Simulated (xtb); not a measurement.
xtb 6.7.1, GFN2-xTB: Nb(OMe)3(OEt)2 (CC[O][Nb]([O]C)([O]C)([O]C)[O]CC), 32 atoms. The geometry is a generated start, not checked to be a minimum at this level.

```json
{
 "method": "GFN2-xTB",
 "--acc": "1 (default)",
 "--etemp (K)": "300 (default)",
 "detailed input (--input)": "none: ANC optimiser, Lindh (1995) Hessian, microcycle=20, maxdispl=1.0, hlow=0.01 (default)",
 "basis_functions": "77",
 "valence_electrons": "82"
}
```

Charge 0 and multiplicity 1 are set for this test and not shown to be the ground state.

The structure is relaxed from this start with --opt LEVEL for the levels crude, sloppy, loose, lax, normal, tight, vtight, extreme, once each. Up to the end of the extreme run atoms move by at most 1.8 Å along an axis.

Q: Which level is enough to come within 1 meV of the tightest end point?

A: normal: 67 cycles against 87, ending 0.35 meV above.

| level | cycles | energy above the extreme run (meV) | gradient norm (eV/Å) |
|---|---|---|---|
| crude | 1 | 73 | 0.13 |
| sloppy | 1 | 73 | 0.13 |
| loose | 1 | 73 | 0.13 |
| lax | 1 | 73 | 0.13 |
| normal | 67 | 0.35 | 0.044 |
| tight | 73 | 0.081 | 0.013 |
| vtight | 81 | under 0.01 | 0.0078 |
| extreme | 87 | — | 0.0014 |
